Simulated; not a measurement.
# Step by step: formation energy of Ba2Ti2(NF)3 (P-4m2) from the elements

Subject: the formation energy of Ba2Ti2(NF)3 (P-4m2) from the elements. Reaction: 2 Ti (hcp) + 2 Ba (bcc) + 3/2 F2 (gas) + 3/2 N2 (gas) → Ba2Ti2(NF)3 (P-4m2). A negative value means that the right-hand side lies lower. The value is per atom of the solid.

Ba2Ti2(NF)3 (P-4m2), 10 atoms in the cell; this is a structure built by hand that this text hasn't matched to a measured one; spin state with PBE: run without spin. Conventional cell: a = 4.070 Å, b = 4.070 Å, c = 8.536 Å, α = 90.00°, β = 90.00°, γ = 90.00°.

The program with PAW potentials; structures come from PBE relaxations, nuclei static, no net charge. The program runs with its default PAW set. Other levels take these structures. The lattices are those relaxed with PBE, so at other levels the solids can be strained. A dispersion term (D3(BJ), or D4 for r2SCAN) was computed beside these levels and is taken off wherever the name lacks it. The runs are scalar-relativistic, without spin-orbit coupling.

Total energies of the cells in eV, at zero smearing width. They compare only within one column; the weights balance every element.

```
cell                 atoms  weight        r2SCAN
-------------------  -----  ------  ------------
Ba2Ti2(NF)3 (P-4m2)     10      +1  -20537.40386
Ti (hcp)                 2      −1   -5008.73695
Ba (bcc)                 1      −2   -5964.45722
F2 (gas)                 2    −3/2   -1613.70518
N2 (gas)                 2    −3/2    -769.61785
```

r2SCAN: (-20537.40386) − (-5008.73695) − 2 × (-5964.45722) − 3/2 × (-1613.70518) − 3/2 × (-769.61785) = -24.768 eV; dividing by 10 atoms gives -2.48 eV/atom.

What follows from the r2SCAN value: A formula unit of Ba2Ti2(NF)3 has 10 atoms, so it forms with -2.4768 × 10 = -24.768 eV, or -2389.7 kJ/mol at 96.485 kJ/mol per eV.
